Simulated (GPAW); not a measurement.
Several settings converged on InP (R3m, 2 atoms in the cell)

```xyz
2
Lattice="0.0000 2.9262 2.9262 2.9262 0.0000 2.9262 2.9262 2.9262 0.0000" Properties=species:S:1:pos:R:3 pbc="T T T"
In     0.0289     0.0289     0.0289
P      1.4631     1.4631     1.4631
```

Base method: LDA (Perdew-Wang 92), GPAW PAW datasets LDA (gpaw-data 1.0.1) (plane waves; GPAW).

Base settings: mode = pw; ecut = 550 eV; xc = LDA; kpts = 5 5 5; mesh shift (steps) = 0 0 0; occupations.name = fermi-dirac; occupations.width = 0.02 eV; nbands = -4; convergence.density = 1e-05 e/electron; convergence.bands = -2.

**The setting conv density**

Moved along: convergence.energy, convergence.eigenstates.

The mesh stays at the base's, so the ladder's end is converged at best in this setting alone.

Only quantities that move along the ladder and can be compared are tabulated.

```csv
convergence.density,pressure (GPa),largest difference of a force vector from the last step's (eV/Å)
0.01 e/electron,-1.31,0.052
0.001 e/electron,-1.19,0.003
0.0001 e/electron,-1.20,0.003
1e-05 e/electron,-1.21,0.001
1e-06 e/electron,-1.21,0.000
1e-07 e/electron,-1.21,0.000
```

Coarsest convergence.density that holds the forces within 0.02 eV/Å of the last step, with all finer ones: 0.001 e/electron; the step before is off by 0.052 eV/Å.

Coarsest convergence.density that holds the pressure within 0.05 GPa of the last step, with all finer ones: 0.001 e/electron; the step before is off by 0.10 GPa.

**The width of Fermi-Dirac smearing**

The mesh stays at the base's, so the ladder's end is converged at best in this setting alone.

Only quantities that move along the ladder and can be compared are tabulated.

```tsv
occupations.width	free energy less the last step's (meV/atom)	pressure (GPa)	largest difference of a force vector from the last step's (eV/Å)
1 eV	-426.39	2.91	0.073
0.5 eV	-48.18	-0.37	0.026
0.2 eV	-1.84	-1.07	0.003
0.1 eV	0.00	-1.17	0.000
```

Widest occupations.width that holds the forces within 0.02 eV/Å of the last step, with all finer ones: 0.2 eV; the step before is off by 0.026 eV/Å.

Widest occupations.width that holds the pressure within 1 GPa of the last step, with all finer ones: 0.5 eV; the step before is off by 4.1 GPa.

Widest occupations.width that holds the free energy within 5 meV/atom of the last step, with all finer ones: 0.2 eV; the step before is off by 48 meV/atom.

On the base run: the starting cell has typed, rounded lattice constants, without a prior relaxation at this level. Its lattice was rescaled by up to half a per cent. One atom was moved a little off its site on purpose.
